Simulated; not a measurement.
# GaP, response to strain

Consider GaP in the zinc blende structure (space group F-43m, No. 216; a = 5.506 Å). Axes: x, y, z lie along the cube axes.

Strains are applied to the cell and any free atomic positions relax; under biaxial strain the out-of-plane vector relaxes too.

Level of theory: PBE (plane waves to 420 eV, PAW, spin-orbit coupling left out).

Notes on the quantities. pressure: mean of the normal stresses, compression positive.

| case | space group | gap character | band gap | pressure |
|---|---|---|---|---|
| base | F-43m (No. 216) | direct at Γ | 1.58 eV | 0.01 GPa |
| biaxial strain −2.56 %, plane normal [001], relaxed out of plane | I-4m2 (No. 119) | indirect, Γ → Γ–X (87 % along) | [?] | 2.50 GPa |
| isotropic strain −0.93 % | F-43m (No. 216) | indirect, Γ → Γ–X (87 % along) | 1.60 eV | [?] |
| isotropic strain +1.35 % | F-43m (No. 216) | direct at Γ | [?] | -2.81 GPa |

Task: Complete the table.

Result: 
- biaxial strain −2.56 %, plane normal [001], relaxed out of plane, band gap: 1.37 eV
- isotropic strain −0.93 %, pressure: 2.30 GPa
- isotropic strain +1.35 %, band gap: 1.25 eV

Whether these cells are dynamically stable was not tested. The real GaP has an indirect gap at ambient pressure; PBE orders its close-lying valleys differently at its own relaxed lattice constant, which is too large, but gives an indirect gap in the cell compressed by 0.93 %. Labels are those of the standard path for the cell's own space group.

The program is a first-principles code.
